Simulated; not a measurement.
Start of a relaxation of (AlSb)3/(InP)6 zinc blende (111) superlattice on GaSb:

```yaml
crystal:
  lattice:
    - [4.39486, 0.00000, 0.00000]
    - [-2.19743, 3.80606, 0.00000]
    - [0.00000, 0.00000, 30.78126]
  atoms:
    - { symbol: Al, position: [0.00000, 0.00000, 0.00000] }
    - { symbol: Sb, position: [0.00000, 0.00000, 0.08763] }
    - { symbol: Al, position: [0.33333, 0.66667, 0.11684] }
    - { symbol: Sb, position: [0.33333, 0.66667, 0.20448] }
    - { symbol: Al, position: [0.66667, 0.33333, 0.23369] }
    - { symbol: Sb, position: [0.66667, 0.33333, 0.32132] }
    - { symbol: In, position: [0.00000, 0.00000, 0.34946] }
    - { symbol: P, position: [0.00000, 0.00000, 0.43064] }
    - { symbol: In, position: [0.33333, 0.66667, 0.45770] }
    - { symbol: P, position: [0.33333, 0.66667, 0.53888] }
    - { symbol: In, position: [0.66667, 0.33333, 0.56595] }
    - { symbol: P, position: [0.66667, 0.33333, 0.64713] }
    - { symbol: In, position: [0.00000, 0.00000, 0.67419] }
    - { symbol: P, position: [0.00000, 0.00000, 0.75537] }
    - { symbol: In, position: [0.33333, 0.66667, 0.78244] }
    - { symbol: P, position: [0.33333, 0.66667, 0.86362] }
    - { symbol: In, position: [0.66667, 0.33333, 0.89068] }
    - { symbol: P, position: [0.66667, 0.33333, 0.97186] }
```

Calculation: PBE (plane waves to 420 eV, PAW). Scalar-relativistic, without spin–orbit coupling. Its k-point mesh 6×6×1, Fermi–Dirac width 0.01 eV.

Held fixed: cell quantities a, b, angles; free forces relaxed under 0.02 eV/Å.

Question: What does it relax into, and how much energy is released?

Answer: The energy falls by 0.463 eV, and the end has space group P3m1, which the start had and the run cannot lower.

```yaml
crystal:
  lattice:
    - [4.39486, 0.00000, 0.00000]
    - [-2.19743, 3.80606, 0.00000]
    - [0.00000, 0.00000, 31.03830]
  atoms:
    - { symbol: Al, position: [0.00000, 0.00000, 0.99598] }
    - { symbol: Sb, position: [0.00000, 0.00000, 0.08296] }
    - { symbol: Al, position: [0.33333, 0.66667, 0.11171] }
    - { symbol: Sb, position: [0.33333, 0.66667, 0.19868] }
    - { symbol: Al, position: [0.66667, 0.33333, 0.22757] }
    - { symbol: Sb, position: [0.66667, 0.33333, 0.31396] }
    - { symbol: In, position: [0.00000, 0.00000, 0.35132] }
    - { symbol: P, position: [0.00000, 0.00000, 0.43383] }
    - { symbol: In, position: [0.33333, 0.66667, 0.45913] }
    - { symbol: P, position: [0.33333, 0.66667, 0.54229] }
    - { symbol: In, position: [0.66667, 0.33333, 0.56754] }
    - { symbol: P, position: [0.66667, 0.33333, 0.65077] }
    - { symbol: In, position: [0.00000, 0.00000, 0.67588] }
    - { symbol: P, position: [0.00000, 0.00000, 0.75919] }
    - { symbol: In, position: [0.33333, 0.66667, 0.78423] }
    - { symbol: P, position: [0.33333, 0.66667, 0.86760] }
    - { symbol: In, position: [0.66667, 0.33333, 0.89264] }
    - { symbol: P, position: [0.66667, 0.33333, 0.97662] }
```
